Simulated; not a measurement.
H2O on the 1x1 (111) surface of fcc Pt, one in a 2x2 cell, energies for each (27.3 Å²). Energies are against H2O(g), without zero-point or thermal terms; each row is named by its start.

Level of theory: PBE with D3(BJ) dispersion (plane waves to 420 eV, PAW).

Model: 19-atom slab, 6.9 Å thick at the start under the adsorbate (thin: gaps and levels are the slab's own), 6x6x1 mesh, Fermi-Dirac 0.1 eV, dipole correction, 8 atoms held, the rest relaxed; each run with such symmetry as its start has; no spin, no spin-orbit, no U.

A negative adsorption energy means that the adsorbate is more stable on the surface than in its reference. Starts that drift may end in the same place. Heights count from the host atoms within 0.3 Å of the top one.

| starting site | E_ads (eV) | height (Å) | nearest host atom (Å) | bonded to | Δ work function (eV) | lateral drift (Å) |
|---|---|---|---|---|---|---|
| top Pt | -0.43 | 2.49 | Pt 2.49 | Pt | -0.77 | 0.3 |
| hollow Pt-Pt-Pt over Pt at depth 2.3 Å | -0.43 | 2.49 | Pt 2.49 | Pt | -0.76 | 1.3 |
| hollow Pt-Pt-Pt over Pt at depth 4.6 Å | -0.43 | 2.49 | Pt 2.49 | Pt | -0.77 | 1.3 |
| bridge Pt-Pt (span 2.8 Å) | -0.43 | 2.48 | Pt 2.49 | Pt | -0.76 | 1.2 |
